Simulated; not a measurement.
A structure of (GaN)6/(InN)2 wurtzite (0001) superlattice on GaN off equilibrium:

```xyz
16
Lattice="3.2181 0.0000 0.0000 -1.6091 2.7870 0.0000 0.0000 0.0000 21.9331" Properties=species:S:1:pos:R:3 pbc="T T T"
Ga     0.0000     1.8580     0.0000
N      0.0000     1.8580     1.9716
Ga     1.6091     0.9290     2.6218
N      1.6091     0.9290     4.5935
Ga     0.0000     1.8580     5.2437
N      0.0000     1.8580     7.2153
Ga     1.6091     0.9290     7.8656
N      1.6091     0.9290     9.8372
Ga     0.0000     1.8580    10.4874
N      0.0000     1.8580    12.4590
Ga     1.6091     0.9290    13.1093
N      1.6091     0.9290    15.0809
In     0.0000     1.8580    15.8499
N      0.0000     1.8580    18.1819
In     1.6091     0.9290    18.9509
N      1.6091     0.9290    21.2828
```

The numbers are results of PBE (plane waves to 420 eV, PAW), not measurements. Scalar-relativistic, without spin–orbit coupling. Its k-point mesh 12×12×2, Fermi–Dirac width 0.01 eV.

### Question
What forces act on the atoms (eV/Å, in the order given), and what is the pressure?

### Answer
```json
[
 {"atom": "Ga1", "Fx": "0.000", "Fy": "0.000", "Fz": "-0.497"},
 {"atom": "N2", "Fx": "0.000", "Fy": "0.000", "Fz": "0.278"},
 {"atom": "Ga3", "Fx": "0.000", "Fy": "0.000", "Fz": "-0.249"},
 {"atom": "N4", "Fx": "0.000", "Fy": "0.000", "Fz": "0.232"},
 {"atom": "Ga5", "Fx": "0.000", "Fy": "0.000", "Fz": "-0.228"},
 {"atom": "N6", "Fx": "0.000", "Fy": "0.000", "Fz": "0.224"},
 {"atom": "Ga7", "Fx": "0.000", "Fy": "0.000", "Fz": "-0.224"},
 {"atom": "N8", "Fx": "0.000", "Fy": "0.000", "Fz": "0.221"},
 {"atom": "Ga9", "Fx": "0.000", "Fy": "0.000", "Fz": "-0.224"},
 {"atom": "N10", "Fx": "0.000", "Fy": "0.000", "Fz": "0.230"},
 {"atom": "Ga11", "Fx": "0.000", "Fy": "0.000", "Fz": "-0.111"},
 {"atom": "N12", "Fx": "0.000", "Fy": "0.000", "Fz": "-1.895"},
 {"atom": "In13", "Fx": "0.000", "Fy": "0.000", "Fz": "2.891"},
 {"atom": "N14", "Fx": "0.000", "Fy": "0.000", "Fz": "-2.748"},
 {"atom": "In15", "Fx": "0.000", "Fy": "0.000", "Fz": "2.654"},
 {"atom": "N16", "Fx": "0.000", "Fy": "0.000", "Fz": "-0.555"}
]
```

Pressure: 8.83 GPa.
